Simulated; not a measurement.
**HgSe, pressure series**

Take HgSe in the zinc blende structure (space group F-43m, No. 216) as the base.

HgSe is modelled in the cubic space group F-43m (No. 216), the zinc blende structure, Pearson symbol cF8. Cell: a = b = c = 6.133 Å, α = β = γ = 90.00°. Se on 4d sees 4 Hg at 2.656 Å (tetrahedral). Hg on 4a has 4 Se at 2.656 Å (tetrahedral). (Neighbours: up to the widest gap in distance over summed covalent radii, below 1.35, at either atom; cation-cation and far metal-metal contacts left out.)
(The calculation used a cell of 2 atoms; values per cell refer to that cell.)

Cell and atoms are relaxed at each pressure.

Method: PBEsol/PAW, without spin-orbit coupling.

Notes on the quantities. enthalpy: H = E + PV relative to the base's energy.

| case | enthalpy | lattice parameter a |
|---|---|---|
| base | – | 6.133 Å |
| pressure −2 GPa | -0.37 eV/atom | 6.223 Å |
| pressure −1 GPa | -0.18 eV/atom | 6.176 Å |
| pressure 0.3 GPa | +0.05 eV/atom | 6.121 Å |
| pressure 0.7 GPa | +0.13 eV/atom | 6.106 Å |
| pressure 1.5 GPa | +0.27 eV/atom | 6.078 Å |
| pressure 3 GPa | +0.53 eV/atom | 6.029 Å |
| pressure 5 GPa | +0.86 eV/atom | 5.973 Å |
| pressure 7.5 GPa | +1.27 eV/atom | 5.912 Å |
| pressure 10 GPa | +1.67 eV/atom | 5.859 Å |

A case with no gap was solved on a k-mesh chosen for an insulator, which is coarse for it. Spin-orbit coupling, missing from the scalar runs, can matter with Hg. Load acts through the strain it causes; cell and atoms are relaxed under it. Whether these cells are dynamically stable was not tested. Tetrahedral semiconductors of this kind turn to denser phases somewhere between about 1 and 50 GPa; those were not computed, so compressed cells here can lie past the real transition. The final runs are not spin-polarised. The base has no gap here, in line with zinc blende HgSe being a semimetal with inverted bands.
